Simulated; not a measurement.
Band offsets of ZnS less GaAs at a (11-20) junction, both in the wurtzite type (GaAs and ZnS held in this type, which need not be the stable form) on the lattice of GaAs, plain interfaces, from a 7/7 superlattice relaxed at PBE. Every level ran on that geometry; hybrids on coarser meshes.

Methods: PBE (plane waves to 420 eV, PAW); HSE06 (plane waves to 420 eV, PAW). Geometries and values that name no level are of the first. Scalar-relativistic, without spin–orbit coupling; PBE gaps are too small against experiment. Its k-point mesh 5×5×1, Fermi–Dirac width 0.01 eV. HSE06 ran on meshes of its own (3×3×5, 3×3×1); its edges and gaps are taken over the mesh and over extra points off it, mostly where PBE has its edges.

```csv
level,valence offset (eV),conduction offset (eV),alignment
PBE,-1.05,–,–
"HSE06 edges, PBE line-up",___,___,___
HSE06,___,___,–
```

Problem. Some entries are withheld; supply them.

Solution. 
- HSE06 edges, PBE line-up, valence offset (eV): -1.36
- HSE06 edges, PBE line-up, conduction offset (eV): +0.15
- HSE06 edges, PBE line-up, alignment: type I
- HSE06, valence offset (eV): -1.40
- HSE06, conduction offset (eV): +0.11

Against the last row, PBE's valence offset differs by +0.35 eV (PBE less that row).
